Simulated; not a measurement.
Amorphous Nb₁₆O₄₀, 56 atoms at 4.22 g/cm³, one PBE-relaxed geometry, zone centre. Methods: PBE, scalar-relativistic without spin-orbit coupling; HSE06, scalar-relativistic without spin-orbit coupling. Plane waves to 420 eV (r2SCAN 500 eV); exact exchange is cut at the cell's faces. All rungs ran without spin polarisation.

The cell was made by melting and quenching with the CHGNet potential and then relaxed with DFT. O atoms were pushed apart under 1.9 Å during the dynamics, to hinder bonds among them. It is the lowest in DFT energy of 2 quenches. It is a model cell: composition and starting density were chosen by hand, and all elements were melted together. No dispersion term was used. Its density started from a set value of 4.22 and ended at 4.22 g/cm³. The simulated quench (nominally 84 K/ps over its main leg) is rapid and tends to freeze in more defects than a deposited or slowly cooled glass has. One small periodic cell is one sample of the glass; other quenches scatter about these values. The volume was held where the preparation left it, at a PBE pressure of 1.1 GPa. Stress components on the final sampling reach 2.1 GPa. On a 2×2×2 Γ-centred mesh force components of up to 0.17 eV/Å stay, since the relaxation ran on the zone centre alone.

The relaxation ran on the zone centre alone. At PBE the gap is 2.74 eV on a 2×2×2 Γ-centred mesh, and the spacing at the zone centre alone 2.89 eV.

### Question
What zone-centre spacing does HSE06 give, roughly?

### Answer
4.27 eV (+1.38 eV against PBE).

The highest filled and the lowest empty state spread over these numbers of atoms (participation numbers): PBE: 12.3 and 18.9; HSE06: 14.3 and 18.3.
